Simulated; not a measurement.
## Competing hops of O vacancy in rutile SnO2, neutral cell

System: O vacancy in rutile SnO2 (neutral cell). These are PBE, PAW (plane waves to 420 eV) values and carry that method's errors.

72-site cell at the relaxed PBE lattice, one k-point at (0.250, 0.250, 0.250), smearing 0.01 eV, spin-restricted, no finite-size correction. Energies are static. The charge state is imposed; whether it is stable for some Fermi level was not computed. Forms of the defect that were not tried may lie lower.

Barriers: single points on a 2×2×2 k-point mesh shifted by half a step at the bands' geometries.

```
Route                                                   Start site over the lowest site run (eV)  Hop (Å)  Forward barrier (eV)  Backward barrier (eV)                          Neighbours at the start                 Neighbours at the saddle  Saddle order  Forward, on the band's own sampling (eV)
------------------------------------------------------  ----------------------------------------  -------  --------------------  ---------------------  -----------------------------------------------  ---------------------------------------  ------------  ----------------------------------------
one O atom jumps into the vacancy from a nearby O site                                      0.00     2.88                  1.60                   1.60            O at 2.64; Sn at 2.09, 2 Sn at 2.10 Å                 Sn at 1.99, Sn at 2.20 Å   first order                                      1.63
one O atom jumps into the vacancy from a nearby O site                                      0.00     2.67                  1.76                   1.76                       Sn at 2.09, 2 Sn at 2.10 Å                           2 Sn at 1.87 Å   first order                                      1.76
one O atom jumps into the vacancy from a nearby O site                                      0.00     3.26                  2.37                   2.37  O at 2.64; Sn at 2.08, Sn at 2.09, Sn at 2.10 Å  2 O at 2.49; Sn at 1.97, 2 Sn at 2.29 Å   first order                                      2.37
```

Paths come from climbing-image nudged elastic band runs. Of the routes that converged and passed our checks, the lowest saddle point lies 1.60 eV above the lowest of the sites run (one O atom jumps into the vacancy from a nearby O site); other sites, such as split forms, and other routes may lie lower. 

The whole set of runs took very roughly 2.0 core-hours.
